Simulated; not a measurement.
Substrate model: beta-cristobalite SiO2(111) with single silanols, 2x2 cell, lowest Si atoms H-capped and held; cell 10.3 x 10.3 Å at 60°; in-plane lattice constant set by hand; about 7 Å thick over the host's atoms, 24 atoms held. All values below come from PBE-D3(BJ) (plane waves to 420 eV, PAW). k mesh 1 x 1 x 1. The slab states were run without spin polarisation. Slab thickness, cell and mesh are as stated and are not converged limits. Each barrier is the saddle point's height over the relaxed start (climbing-image NEB, finished by a saddle search where needed); no vibrational corrections are included. The saddle order is not shown. The ends were relaxed from one prepared geometry each.

The reaction: H2O attacks the fragment of BH3 (once exchanged) and H2 forms. It starts from the surface left by an earlier step (BH3 exchanges a ligand with a surface O-H group and H2 forms), after H2 has left. Bonds to break: B(a0)-H(a3), O(b0)-H(b1). Bonds to form or keep: B(a0)-O(b0), H(a3)-H(b1).

Relaxed start, atoms near the reaction:

```
atom    x (Å)   y (Å)   z (Å)
------  -----  ------  ------
Si(1)   2.569   1.545   6.587
Si(4)   2.356   4.517   7.594
Si(8)   5.166   0.078   7.653
Si(9)   7.716   1.564   6.596
Si(12)  7.402   4.460   7.695
O(19)   2.486   3.172   6.686
O(21)   4.061   1.086   7.033
O(27)   3.420   5.660   7.177
O(29)   6.007   5.276   7.459
O(34)   6.655   0.693   7.473
O(36)   7.470   3.165   6.684
O(41)   8.601   5.490   7.273
O(50)   7.494   3.979   9.223
O(52)   2.691   4.127   9.178
H(53)   1.945   3.792   9.699
O(54)   4.846   0.083   9.281
H(55)   5.388  -0.503   9.829
B(a0)   6.442   3.877  10.215
H(a2)   5.858   4.922  10.454
H(a3)   6.771   3.211  11.173
O(b0)   5.206   2.990   9.500
H(b1)   5.132   2.030   9.697
H(b2)   4.306   3.405   9.525
```

What does the calculation give for this step?

Barrier 1.12 eV forward and 1.74 eV back, reaction energy -0.62 eV.

How long are the bonds that change, at the top of the path?


```tsv
pair	start (Å)	top (Å)	end (Å)
B(a0)-H(a3)	1.21	1.38	3.43
B(a0)-O(b0)	1.68	1.57	1.36
H(a3)-H(b1)	2.50	1.04	0.75
O(b0)-H(b1)	0.98	1.27	3.50
```

Here BH3 is the monomer. The cristobalite slab is an idealised model of a hydroxylated silica surface, not a relaxed bulk phase.
